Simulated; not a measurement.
**A computed series for ScAl3: point defects**

Start from a 28-atom supercell of ScAl3 in the Cu3Au type structure (space group Pm-3m, No. 221; a = 4.072 Å) at its relaxed geometry.

One neutral defect a cell, atoms relaxed at fixed cell.

All numbers come from PBEsol, no SOC.

```csv
change,pressure,largest displacement of a host atom from its site in the perfect cell
perfect supercell,0.0 GPa,–
Na on a Al site,1.8 GPa,0.07 Å
"In on a Al site, symmetric start",1.3 GPa,0.05 Å
"Li interstitial (started 2.04 Å from the nearest host atom), symmetric start",3.5 GPa,0.20 Å
```

In so small a cell the defect repeats every few ångströms: this is an ordered compound, not a dilute defect. Defects with a symmetric start kept the site's symmetry and may sit on a saddle; the others started slightly shaken. All final runs are without spin polarisation.
